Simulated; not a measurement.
Consider HgSe in the zinc blende structure (space group F-43m, No. 216; a = 6.0630 Å). Axes: x, y, z lie along the cube axes.

Level of theory: LDA, spin-orbit coupling left out.

Base values:

* **Shortest interatomic distance**: 4.961 bohr

Now apply this change: uniaxial strain ε_zz = −1.50 %, all other strain components held at zero, atoms relaxed at fixed cell.

Question: What does the calculation give for the energy relative to the base after the change?

Answer: The energy increases by 1.4 meV/atom.

Question: How does this affect the shortest interatomic distance?

Answer: The shortest interatomic distance drops by 0.025 bohr to 4.936 bohr.

Question: How does this affect the valley order?

Answer: The valley order (the lowest conduction-band minima on the path, energy above the VBM, named in the base's zone) comes out as Γ 0.04 eV; L along [1-11] 0.96 eV.

Spin-orbit coupling, missing from the scalar runs, can matter with Hg. Stability against distortions was not tested. The final runs are not spin-polarised. The unstrained crystal has no gap at this level of theory: a threefold level at Γ is only partly filled. The strain splits that level, which is where the 0.04 eV at Γ comes from; it is smaller than the smearing width of 0.05 eV.
